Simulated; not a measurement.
**KZnF3, response to strain**

Consider KZnF3 in the cubic perovskite structure (space group Pm-3m, No. 221; a = 4.0523 Å).

Strains are applied to the cell and any free atomic positions relax.

Calculations: PBEsol (plane waves to 420 eV, PAW, no SOC).

```json
[
 {"isotropic strain (%)": "0", "pressure (GPa)": "0.0"},
 {"isotropic strain (%)": "0.6", "pressure (GPa)": "?"},
 {"isotropic strain (%)": "1.2", "pressure (GPa)": "-2.6"},
 {"isotropic strain (%)": "1.8", "pressure (GPa)": "-3.8"},
 {"isotropic strain (%)": "2.4", "pressure (GPa)": "-4.8"},
 {"isotropic strain (%)": "3", "pressure (GPa)": "-5.7"}
]
```

**Question.** Fit P = P₀ − Bδ + Cδ² with δ = (1 + ε)³ − 1 to the rows shown and predict the withheld row.

**Answer.** Least squares on the printed values gives P₀ = 0.0 GPa, B = 79.1 GPa, C = 189 GPa (largest residual 0.0 GPa); this predicts -1.4 GPa, and the run gives -1.4 GPa, in agreement.

Whether these cells are dynamically stable was not tested. Many cubic perovskites are stable only at high temperature; tilts and polar distortions were not tested.

The program is an electronic-structure code.
